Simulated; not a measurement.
A structure of (SrHfO3)4/(BaHfO3)4 cubic perovskite (001) superlattice on SrHfO3 (SrHfO3 held in this type, which need not be the stable form; untilted and non-polar, as the cell's symmetry holds it, where a distortion can lie lower) off equilibrium:

```
CELL_PARAMETERS angstrom
      4.15038     0.00000     0.00000
      0.00000     4.15038     0.00000
      0.00000     0.00000    33.68021
ATOMIC_POSITIONS crystal
  Sr 0.00000 0.00000 0.00000
  O  0.50000 0.50000 0.00000
  Hf 0.50000 0.50000 0.06161
  O  0.50000 0.00000 0.06161
  O  0.00000 0.50000 0.06161
  Sr 0.00000 0.00000 0.12323
  O  0.50000 0.50000 0.12323
  Hf 0.50000 0.50000 0.18484
  O  0.50000 0.00000 0.18484
  O  0.00000 0.50000 0.18484
  Sr 0.00000 0.00000 0.24646
  O  0.50000 0.50000 0.24646
  Hf 0.50000 0.50000 0.30807
  O  0.50000 0.00000 0.30807
  O  0.00000 0.50000 0.30807
  Sr 0.00000 0.00000 0.36969
  O  0.50000 0.50000 0.36969
  Hf 0.50000 0.50000 0.43130
  O  0.50000 0.00000 0.43130
  O  0.00000 0.50000 0.43130
  Ba 0.00000 0.00000 0.49469
  O  0.50000 0.50000 0.49469
  Hf 0.50000 0.50000 0.55807
  O  0.50000 0.00000 0.55807
  O  0.00000 0.50000 0.55807
  Ba 0.00000 0.00000 0.62146
  O  0.50000 0.50000 0.62146
  Hf 0.50000 0.50000 0.68484
  O  0.50000 0.00000 0.68484
  O  0.00000 0.50000 0.68484
  Ba 0.00000 0.00000 0.74823
  O  0.50000 0.50000 0.74823
  Hf 0.50000 0.50000 0.81161
  O  0.50000 0.00000 0.81161
  O  0.00000 0.50000 0.81161
  Ba 0.00000 0.00000 0.87500
  O  0.50000 0.50000 0.87500
  Hf 0.50000 0.50000 0.93839
  O  0.50000 0.00000 0.93839
  O  0.00000 0.50000 0.93839
```

Level of theory: PBE (plane waves to 420 eV, PAW). Spin–orbit coupling is left out. Its k-point mesh 6×6×1, Fermi–Dirac width 0.01 eV.

What forces act on the atoms (eV/Å, in the order given), and what is the pressure?


```json
[
 {"atom": "Sr1", "Fx": "0.000", "Fy": "0.000", "Fz": "-0.038"},
 {"atom": "O2", "Fx": "0.000", "Fy": "0.000", "Fz": "-0.121"},
 {"atom": "Hf3", "Fx": "0.000", "Fy": "0.000", "Fz": "0.008"},
 {"atom": "O4", "Fx": "0.000", "Fy": "0.000", "Fz": "0.003"},
 {"atom": "O5", "Fx": "0.000", "Fy": "0.000", "Fz": "0.003"},
 {"atom": "Sr6", "Fx": "0.000", "Fy": "0.000", "Fz": "-0.002"},
 {"atom": "O7", "Fx": "0.000", "Fy": "0.000", "Fz": "-0.006"},
 {"atom": "Hf8", "Fx": "0.000", "Fy": "0.000", "Fz": "0.000"},
 {"atom": "O9", "Fx": "0.000", "Fy": "0.000", "Fz": "0.000"},
 {"atom": "O10", "Fx": "0.000", "Fy": "0.000", "Fz": "0.000"},
 {"atom": "Sr11", "Fx": "0.000", "Fy": "0.000", "Fz": "0.002"},
 {"atom": "O12", "Fx": "0.000", "Fy": "0.000", "Fz": "0.006"},
 {"atom": "Hf13", "Fx": "0.000", "Fy": "0.000", "Fz": "-0.008"},
 {"atom": "O14", "Fx": "0.000", "Fy": "0.000", "Fz": "-0.003"},
 {"atom": "O15", "Fx": "0.000", "Fy": "0.000", "Fz": "-0.003"},
 {"atom": "Sr16", "Fx": "0.000", "Fy": "0.000", "Fz": "0.038"},
 {"atom": "O17", "Fx": "0.000", "Fy": "0.000", "Fz": "0.121"},
 {"atom": "Hf18", "Fx": "0.000", "Fy": "0.000", "Fz": "0.317"},
 {"atom": "O19", "Fx": "0.000", "Fy": "0.000", "Fz": "-0.180"},
 {"atom": "O20", "Fx": "0.000", "Fy": "0.000", "Fz": "-0.180"},
 {"atom": "Ba21", "Fx": "0.000", "Fy": "0.000", "Fz": "0.033"},
 {"atom": "O22", "Fx": "0.000", "Fy": "0.000", "Fz": "0.110"},
 {"atom": "Hf23", "Fx": "0.000", "Fy": "0.000", "Fz": "-0.010"},
 {"atom": "O24", "Fx": "0.000", "Fy": "0.000", "Fz": "-0.003"},
 {"atom": "O25", "Fx": "0.000", "Fy": "0.000", "Fz": "-0.003"},
 {"atom": "Ba26", "Fx": "0.000", "Fy": "0.000", "Fz": "0.002"},
 {"atom": "O27", "Fx": "0.000", "Fy": "0.000", "Fz": "0.005"},
 {"atom": "Hf28", "Fx": "0.000", "Fy": "0.000", "Fz": "0.000"},
 {"atom": "O29", "Fx": "0.000", "Fy": "0.000", "Fz": "0.000"},
 {"atom": "O30", "Fx": "0.000", "Fy": "0.000", "Fz": "0.000"},
 {"atom": "Ba31", "Fx": "0.000", "Fy": "0.000", "Fz": "-0.002"},
 {"atom": "O32", "Fx": "0.000", "Fy": "0.000", "Fz": "-0.005"},
 {"atom": "Hf33", "Fx": "0.000", "Fy": "0.000", "Fz": "0.010"},
 {"atom": "O34", "Fx": "0.000", "Fy": "0.000", "Fz": "0.003"},
 {"atom": "O35", "Fx": "0.000", "Fy": "0.000", "Fz": "0.003"},
 {"atom": "Ba36", "Fx": "0.000", "Fy": "0.000", "Fz": "-0.033"},
 {"atom": "O37", "Fx": "0.000", "Fy": "0.000", "Fz": "-0.110"},
 {"atom": "Hf38", "Fx": "0.000", "Fy": "0.000", "Fz": "-0.317"},
 {"atom": "O39", "Fx": "0.000", "Fy": "0.000", "Fz": "0.180"},
 {"atom": "O40", "Fx": "0.000", "Fy": "0.000", "Fz": "0.180"}
]
```

Pressure: 1.05 GPa.
